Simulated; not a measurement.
Input for TaS2-1T alone, frozen as in the stack:

Input:
```yaml
crystal:
  lattice:
    - [5.794282708, 0.000000029, 0.0]
    - [-2.897141379, 5.017996008, 0.0]
    - [0.0, 0.0, 30.68]
  atoms:
    - { symbol: S, position: [0.328626952, 0.999541194, 0.296645613] }
    - { symbol: S, position: [0.670914242, 0.671373048, 0.296645613] }
    - { symbol: S, position: [0.000458806, 0.329085758, 0.296645613] }
    - { symbol: Ta, position: [0.0, 0.0, 0.348512757] }
    - { symbol: Ta, position: [0.333333333, 0.666666667, 0.346243035] }
    - { symbol: Ta, position: [0.666666667, 0.333333333, 0.345798397] }
    - { symbol: S, position: [0.343147668, 0.342100182, 0.398059124] }
    - { symbol: S, position: [0.657899818, 1.001047486, 0.398059124] }
    - { symbol: S, position: [-0.001047486, 0.656852332, 0.398059124] }
  symmetry: { detect: true }
basis:
  ecutwfc: 420
  ecutrho_ratio: 4
  xc_grid: 2
kpoints:
  mp_grid: { grid: [9, 9, 1] }
hamiltonian:
  xc: pbe
  dispersion: d3bj
  pseudopotentials: { kind: paw }
scf:
  n_extra_bands: 18
  occupations: { method: fermi_dirac, width: 0.05 }
output:
  forces: true
  eigenvalues: true
efield:
  axis: 3
  dipole_correction: true
```

All values below come from PBE+D3(BJ) (plane waves to 420 eV, PAW). Scalar-relativistic, without spin–orbit coupling; the runs are not spin-polarised. Its k-point mesh 9×9×1, Fermi–Dirac width 0.05 eV. A dipole correction is on.

Problem. What does the end of the output print (band table and long remarks left out, numbers rounded to eight decimals)?

Solution. 
```
SCF converged after 7 iterations
Free energy (F): -35220.979742 eV
Harris-Foulkes:  -35220.979742 eV  (|F-HF|=1.04e-7)
Internal energy: -35220.936350 eV  (E = F + TS)
E sigma→0 (E₀):  -35220.958046 eV
Entropy (-TS):   -0.043392 eV (-4.821 meV/atom)
Fermi energy:    -2.073443 eV
Dipole field:    D = -0.001788 V/Å  (p = -0.008812 e·Å, saw-weighted, corrected)
Work function:   Φ+ = 5.1210 eV   Φ− = 5.0662 eV
Levels:          The Fermi level and band energies are counted from a zero that moves with the ramp; work functions are not
--- Per-component energies (eV) ---
  E_band       = -1503.729550
  E_kinetic    = 1737.305033
  E_local      = -69786.255780  (includes V_loc(G=0)·N_el)
  E_nonlocal   = 212.944656
  E_hartree    = 33918.900958
  E_xc         = -1238.377192
  E_vxc        = -1137.075189  (∫ρ·V_xc dr)
  E_paw        = -28791.262427  (= ΣΔE_a)
  E_vpaw       = -368.446046  (= ΣTr[D̂ρ^β])
  E_aug_tail   = 0.000459  (compensation charges beyond the density's cutoff)
  E_efield     = 0.000008  (sawtooth field / dipole correction)
  E_vefield    = -0.001056  (∫n·V_field dr)
  E_ewald      = 28728.364429
  E_disp       = -2.556493  (pairwise vdW)
  E_smearing   = -0.043392  (= −TS)
  E_closure    = 0.000000  (closes the sum)
  Σ components = -35220.979742   (vs F -35220.979742, Δ=0.00e0)
--- Forces (eV/Å), atoms counted from 1 ---
  atom   1  S      0.03672044    -0.00720180     0.05193186
  atom   2  S     -0.02459716    -0.02819993     0.05193186
  atom   3  S     -0.01212328     0.03540173     0.05193186
  atom   4  Ta     0.00000000     0.00000000     0.33068186
  atom   5  Ta     0.00000000    0.00000000     0.35824545
  atom   6  Ta     0.00000000     0.00000000     0.40702746
  atom   7  S     -0.21292995    -0.30768836    -0.41724732
  atom   8  S      0.37293092    -0.03055857    -0.41724732
  atom   9  S     -0.16000096     0.33824693    -0.41724732
  max |Σ_I F_I| component: 8.39e-6 eV/Å
```

Cost: roughly 90 core-seconds.
